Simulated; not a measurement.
Start from CsSnBr3 in the cubic perovskite structure (space group Pm-3m, No. 221; a = 5.8962 Å). Axes: x, y, z lie along the cube axes.

(Cell as relaxed with PBE.)

Levels (PAW, earlier PAW set): PBE (420 eV, no spin-orbit coupling); PBEsol (420 eV, spin-orbit coupling left out).

Each level relaxes its own structure.

| base | PBE | PBEsol |
|---|---|---|
| volume per atom | 41.00 Å³ | 38.31 Å³ |
| lattice parameter a | 589.6 pm | 576.4 pm |
| band gap | 0.65 eV | 0.22 eV |

Perturbation: uniaxial strain ε_zz = −4.13 %, all other strain components held at zero; the atoms relax in the strained cell.

| quantity | PBE | PBEsol |
|---|---|---|
| band gap | 0.32 eV | zero |
| energy relative to the base (free energy F) | +11 meV/atom | +12 meV/atom |
| shortest interatomic distance | 282.6 pm | 276.3 pm |

They disagree on the band gap; PBE's energy relative to the base lies 1.2 meV/atom below PBEsol's; PBE's shortest interatomic distance lies 6.3 pm above PBEsol's (2.3 %). Neither level is exact; PBEsol is the comparison here, not a measurement.

The mesh was chosen for an insulator and is coarse for the gapless case. Whether these cells are dynamically stable was not tested. All final runs are without spin polarisation. Many cubic perovskites are stable only at high temperature; tilts and polar distortions were not tested. The zero or small gap of CsSnBr3 can change with the level of theory.
